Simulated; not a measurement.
A periodic model of molten Si₂₄O₄₈H₂: The frame is taken from the liquid, at a set temperature of 3200 K (mean kinetic temperature of the stretch 3276 K), run with the CHGNet potential and a short-range wall. O atoms were pushed apart under 1.9 Å during the dynamics, to hinder bonds among them. The volume is set by the preparation, not predicted. It is a model cell: composition and starting density were chosen by hand, and all elements were melted together. Formal charges leave 2 electrons over. The stretch lasted under a few ps.

```
CELL_PARAMETERS angstrom
     10.59170     0.00000     0.00000
      0.00000    10.59170     0.00000
      0.00000     0.00000    10.59170
ATOMIC_POSITIONS crystal
  Si 0.02199 0.35671 0.40836
  Si 0.30898 0.00345 0.92487
  Si 0.87158 0.00698 0.73313
  Si 0.64025 0.54615 0.40281
  Si 0.16162 0.18248 0.11370
  Si 0.79462 0.01133 0.45617
  Si 0.34225 0.41136 0.63160
  Si 0.88882 0.09991 0.98878
  Si 0.02211 0.63017 0.85042
  Si 0.09138 0.42694 0.81819
  Si 0.75203 0.58789 0.12421
  Si 0.86012 0.77816 0.03996
  Si 0.37704 0.73516 0.00496
  Si 0.60509 0.87595 0.71126
  Si 0.82048 0.33675 0.15877
  Si 0.31131 0.91800 0.51731
  Si 0.12950 0.87028 0.71018
  Si 0.35654 0.74140 0.30011
  Si 0.09018 0.13158 0.38490
  Si 0.43998 0.10782 0.70804
  Si 0.27371 0.48819 0.39759
  Si 0.44039 0.63420 0.79889
  Si 0.72388 0.27450 0.43970
  Si 0.60625 0.80881 0.42111
  O  0.31587 0.65356 0.88616
  O  0.84497 0.23368 0.04282
  O  0.12483 0.53294 0.94699
  O  0.70580 0.73176 0.04810
  O  0.06647 0.74014 0.73247
  O  0.61259 0.42433 0.48898
  O  0.61897 0.86141 0.56288
  O  0.21127 0.95842 0.80415
  O  0.41594 0.26671 0.67267
  O  0.71472 0.27387 0.27400
  O  0.34565 0.59305 0.29948
  O  0.17000 0.02528 0.44678
  O  0.26583 0.26131 0.05543
  O  0.22351 0.82427 0.60091
  O  0.73100 0.89242 0.37962
  O  0.56633 0.74856 0.79254
  O  0.26791 0.82787 0.38665
  O  0.31285 0.76617 0.14776
  O  0.89070 0.10601 0.36457
  O  0.12996 0.45800 0.39568
  O  0.06161 0.28880 0.87422
  O  0.01030 0.93449 0.73725
  O  0.40234 0.87277 0.92665
  O  0.43593 0.54528 0.68197
  O  0.96872 0.73725 0.93719
  O  0.32902 0.35927 0.49587
  O  0.87758 0.36924 0.48309
  O  0.19433 0.44096 0.68114
  O  0.13496 0.17463 0.26340
  O  0.49411 0.61281 0.96726
  O  0.26754 0.03028 0.09382
  O  0.69242 0.55390 0.26482
  O  0.49980 0.82237 0.31235
  O  0.59847 0.66124 0.46953
  O  0.89808 0.62446 0.13019
  O  0.77329 0.87469 0.73300
  O  0.02856 0.13600 0.04394
  O  0.96368 0.52309 0.77141
  O  0.75166 0.44921 0.07637
  O  0.08092 0.24689 0.48509
  O  0.81148 0.94438 0.00167
  O  0.88232 0.02538 0.58671
  O  0.95181 0.33628 0.25298
  O  0.68982 0.13831 0.52140
  O  0.35526 0.13565 0.84598
  O  0.39101 0.02254 0.58814
  O  0.54344 0.00981 0.74150
  O  0.89391 0.12612 0.83645
  H  0.98192 0.22156 0.86805
  H  0.31315 0.24044 0.96809
```

These are PBE, scalar-relativistic without spin-orbit coupling (plane waves to 420 eV, PAW) values and carry that method's errors. Sampling: the zone centre alone; Fermi-Dirac width 0.1 eV; no spin polarisation.

What static pressure (without the ions' kinetic part) does the frame have on this sampling and cutoff?

-0.57 GPa

Give the DFT forces beside those of the CHGNet potential, and the mean absolute difference of the components.


```tsv
atom	Fx	Fy	Fz	Fx CHGNet	Fy CHGNet	Fz CHGNet
Si1	-7.84	1.24	-1.97	-7.52	0.92	-2.12
Si2	-1.69	-1.41	1.72	-1.63	-1.04	2.00
Si3	1.85	-4.98	0.38	1.47	-4.86	0.39
Si4	1.18	-6.62	-1.26	1.46	-5.95	-1.10
Si5	-1.19	-7.39	-1.22	-1.95	-7.72	-0.45
Si6	2.26	4.74	0.34	2.75	5.02	0.56
Si7	0.90	-0.76	4.83	0.95	-1.30	5.11
Si8	0.07	-2.38	2.38	-0.26	-2.34	2.20
Si9	4.48	4.46	-0.26	3.34	4.77	0.01
Si10	0.65	0.49	0.10	0.61	0.19	0.05
Si11	-0.91	3.72	-0.35	-0.07	2.87	0.32
Si12	-1.07	-0.02	-0.78	-0.21	-0.06	-0.51
Si13	1.84	-1.02	-0.37	1.04	-0.12	0.10
Si14	4.24	-2.49	2.27	4.48	-2.44	1.75
Si15	0.36	-3.26	2.43	0.43	-3.03	1.97
Si16	-5.73	0.33	-3.21	-6.81	0.60	-3.87
Si17	4.48	-2.11	1.45	4.19	-1.74	0.91
Si18	0.28	3.97	-3.13	0.37	4.16	-3.22
Si19	-4.23	-5.06	8.18	-4.31	-5.24	8.20
Si20	-4.20	5.52	0.37	-4.14	5.90	0.58
Si21	2.98	0.30	2.33	2.84	-1.36	1.15
Si22	3.32	2.05	5.72	3.74	2.40	4.63
Si23	2.28	1.71	-1.26	2.54	1.88	-0.98
Si24	0.26	1.46	0.45	0.90	0.65	0.79
O25	-4.22	1.81	-2.71	-2.99	1.14	-1.92
O26	-3.54	1.46	1.32	-4.02	1.83	1.60
O27	-2.17	-0.59	-4.11	-1.93	-0.30	-4.29
O28	1.54	-2.05	1.18	1.30	-2.43	1.36
O29	-0.23	-7.37	2.54	0.15	-7.78	2.46
O30	1.90	-2.15	-1.55	1.85	-2.09	-1.60
O31	-2.08	0.77	-0.52	-2.50	0.70	-0.36
O32	2.52	0.63	2.51	2.52	0.72	2.67
O33	1.00	-0.51	0.57	1.20	-0.57	0.79
O34	0.24	1.03	1.19	0.03	1.09	1.09
O35	-0.02	-3.52	0.91	-0.23	-3.35	1.88
O36	1.66	-1.65	1.48	1.74	-1.72	1.77
O37	3.13	3.68	-3.03	3.47	3.97	-3.49
O38	1.65	0.85	-0.24	1.30	0.91	0.47
O39	0.85	0.00	-0.96	0.63	0.00	-0.88
O40	-2.04	-0.21	-2.43	-2.14	-0.31	-2.45
O41	1.77	0.05	0.32	2.47	0.10	0.33
O42	1.43	-0.77	-1.26	1.66	-1.00	-1.28
O43	0.95	-1.93	0.59	1.16	-1.74	0.50
O44	-1.27	1.86	-1.38	-1.04	2.13	-1.10
O45	-0.94	-0.11	-1.20	-1.02	-0.07	-1.51
O46	-8.15	6.47	1.09	-7.59	6.34	1.01
O47	-0.61	0.94	1.83	-0.50	0.98	1.97
O48	-1.14	-3.09	-2.03	-1.54	-3.38	-2.20
O49	-2.37	2.35	2.12	-2.16	2.05	1.75
O50	-0.44	1.50	-5.94	-0.62	3.07	-6.22
O51	-1.66	-0.58	-0.86	-2.20	-0.82	-0.79
O52	-0.10	-0.77	2.56	0.15	-0.59	2.51
O53	3.08	3.30	-7.83	2.82	3.36	-8.07
O54	0.94	1.12	0.98	-0.22	1.19	0.72
O55	-1.05	1.01	-4.07	-0.87	0.84	-4.68
O56	-0.55	1.04	0.76	-0.77	1.23	0.53
O57	-0.44	-1.20	0.39	-0.86	-1.34	0.22
O58	-1.01	4.22	1.75	-1.04	4.18	1.25
O59	0.71	2.92	0.38	0.30	3.60	0.29
O60	-1.99	2.85	1.56	-2.00	3.04	1.78
O61	2.41	-1.86	0.78	3.20	-2.11	0.97
O62	-0.59	-4.02	-1.32	-0.14	-3.92	-0.82
O63	0.11	-3.09	-1.18	-0.28	-3.37	-1.18
O64	1.02	-1.83	0.66	1.15	-1.80	0.83
O65	3.08	1.30	0.99	3.16	1.45	0.84
O66	-1.34	0.55	-3.24	-1.38	0.36	-3.26
O67	0.29	1.38	-0.44	0.36	1.63	-0.51
O68	0.25	1.30	-2.78	0.09	1.09	-2.74
O69	1.23	-1.84	0.65	1.11	-2.24	0.71
O70	-0.52	0.50	-1.11	-0.39	0.36	-1.22
O71	2.64	-0.06	2.06	2.61	-0.13	2.03
O72	-1.72	-1.13	-1.11	-1.54	-1.34	-1.20
H73	2.60	2.57	-1.28	2.53	2.48	-1.05
H74	-1.40	0.37	2.26	-1.21	0.37	2.04
```
(forces in eV/Å)
Mean absolute difference 0.288 eV/Å against an r.m.s. DFT component of 2.55 eV/Å.
